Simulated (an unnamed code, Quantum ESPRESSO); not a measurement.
An unnamed-code input for a self-consistent single point of ScZnPd (Cmcm, 6 atoms in the cell) (DFT, LDA (PW92), plane waves, PAW files made with PBE):

Unnamed-code input:
```yaml
crystal:
  lattice:
    - [2.146525, -4.558855, 0.000000]
    - [2.146525, 4.558855, 0.000000]
    - [0.000000, 0.000000, 5.251380]
  atoms:
    - { symbol: Sc, position: [0.706830, 0.293170, 0.750000] }
    - { symbol: Sc, position: [0.293170, 0.706830, 0.250000] }
    - { symbol: Zn, position: [0.000000, 0.000000, 0.000000] }
    - { symbol: Zn, position: [0.000000, 0.000000, 0.500000] }
    - { symbol: Pd, position: [0.403540, 0.596460, 0.750000] }
    - { symbol: Pd, position: [0.596460, 0.403540, 0.250000] }
kpoints:
  mp_grid: { grid: [5, 5, 4] }
hamiltonian:
  xc: lda
  pseudopotentials: { paw: { folder: ./paw }, kind: paw }
scf:
  occupations: { method: gaussian, width: 0.05 }
output:
  forces: true
  eigenvalues: true
  stress: true
```

Question: Give the Quantum ESPRESSO input for the same structure, mesh, smearing and functional.

Answer: This is the input that was run; spellings and numerical settings could be chosen otherwise.

```fortran
&CONTROL
  calculation = 'scf'
  prefix = 'pwscf'
  outdir = './tmp/'
  pseudo_dir = './'
  tprnfor = .true.
  tstress = .true.
/
&SYSTEM
  ibrav = 9
  celldm(1) = 8.1126887393
  celldm(2) = 2.123830377005
  celldm(3) = 1.223228240994
  nat = 6
  ntyp = 3
  ecutwfc = 50
  ecutrho = 400
  occupations = 'smearing'
  smearing = 'gauss'
  degauss = 0.0036749
/
&ELECTRONS
  conv_thr = 1.0e-11
  mixing_beta = 0.7
/
ATOMIC_SPECIES
Sc    44.9559  sc_lda_v1.uspp.F.UPF
Zn    65.3800  zn_lda_v1.uspp.F.UPF
Pd   106.4200  pd_lda_v1.4.uspp.F.UPF
ATOMIC_POSITIONS {crystal}
Sc   -0.7068300000    0.2931700000   -0.7500000000
Sc   -0.2931700000    0.7068300000   -0.2500000000
Zn    0.0000000000    0.0000000000    0.0000000000
Zn    0.0000000000    0.0000000000   -0.5000000000
Pd   -0.4035400000    0.5964600000   -0.7500000000
Pd   -0.5964600000    0.4035400000   -0.2500000000
K_POINTS {automatic}
5 5 4  0 0 0
```

Basis, cutoffs, solver keys and any potentials are the target program's own. This input uses DFT, LDA (PZ), plane waves, GBRV 1.5 ultrasoft (LDA) pseudopotentials. LDA parametrisations can differ slightly between programs.

The starting cell comes from a database of computed structures (which also holds hypothetical and non-ambient phases and stackings), without a prior relaxation at this level.
